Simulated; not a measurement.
## A computed series for NaF: thickness series

Base system: NaF in the rock salt structure (space group Fm-3m, No. 225; a = 4.702 Å). Axes: x, y, z lie along the cube axes.

Free-standing slabs (2 atom(s) a layer) normal to the z axis with 15 Å of vacuum; in-plane cell held at bulk.

Method: Kohn–Sham DFT with the PBE functional, run with PAW and 420 eV plane waves, no spin-orbit coupling.

Notes on the quantities. layer's space group: with vacuum.

```csv
variant,gap character,band gap,layer's space group
base,–,6.09 eV,–
1 layer,"indirect, M → Γ",5.15 eV,P4/mmm (No. 123)
2 layers,direct at Γ,5.49 eV,P4/nmm (No. 129)
3 layers,direct at Γ,5.57 eV,P4/mmm (No. 123)
4 layers,direct at Γ,…,P4/nmm (No. 129)
5 layers,direct at Γ,…,P4/mmm (No. 123)
6 layers,direct at Γ,…,P4/nmm (No. 129)
7 layers,direct at Γ,5.68 eV,P4/mmm (No. 123)
```

Problem. Some entries are withheld; estimate them.

Solution. 
- 4 layers, band gap: 5.62 eV
- 5 layers, band gap: 5.65 eV
- 6 layers, band gap: 5.67 eV

Whether these cells are dynamically stable was not tested. Labels are those of the standard path for the cell's own space group.
